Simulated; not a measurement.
Consider a (0001) superlattice of 10 layers of CdSe and 6 of MgTe (both in the wurtzite type), in-plane lattice that of CdSe; the cell holds Cd10Se10Mg6Te6 (MgTe held in this type, which need not be the stable form). Offsets are the edge of MgTe less that of CdSe.

Values marked by level come from PBE (plane waves to 420 eV, PAW); HSE06 (plane waves to 420 eV, PAW). Geometries and values that name no level are of the first. No spin–orbit coupling; with elements this heavy it can move edges by tenths of an eV. Its k-point mesh 6×6×1, Fermi–Dirac width 0.01 eV. HSE06 ran on meshes of its own (6×6×3); its edges and gaps are taken over the mesh and over extra points off it, mostly where PBE has its edges.

Task: Predict its period, gap and band alignment.

Result: 
| Item | Value |
|---|---|
| period | 59.11 Å |
| in-plane lattice vector | 4.383 Å |
| strain of bulk MgTe held on this lattice, in plane and along the normal | -4.91 %, then +4.02 % |
| PBE gap of the superlattice over the mesh and listed points off it | 0.19 eV |
| slope of the mean potential energy in CdSe | +0.6 MV/cm × e |
| slope of the mean potential energy in MgTe | -1.7 MV/cm × e |
| valence offset, MgTe less CdSe (PBE) | +0.33 eV |
| conduction offset, MgTe less CdSe (PBE) | +2.02 eV |
| alignment (PBE) | type II (staggered) |
| valence offset, MgTe less CdSe (HSE06 edges on the PBE line-up) | +0.38 eV |
| conduction offset, MgTe less CdSe (HSE06 edges on the PBE line-up) | +1.98 eV |
| alignment (HSE06 edges on the PBE line-up) | type II (staggered) |
